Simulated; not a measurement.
The reference is Cd in the hcp (Mg type) structure (space group P6_3/mmc, No. 194; a = 3.029 Å, c = 5.759 Å; relaxed with 0.1 eV smearing). Axes: x lies along a and z along c of the hexagonal cell.

Method: DFT with PBE, PAW potentials and a 420 eV plane-wave cutoff, no spin-orbit coupling.

For the base:

Band gap: zero

Perturbation: tensile biaxial strain of 3.00 % in the plane normal to [001], as in epitaxy on a mismatched substrate; the out-of-plane cell vector and the atoms relax.

Q: What happens to the out-of-plane strain?

A: The out-of-plane strain comes out as -5.20 %.

Q: What happens to the band gap?

A: The band gap stays zero.

Whether these cells are dynamically stable was not tested.
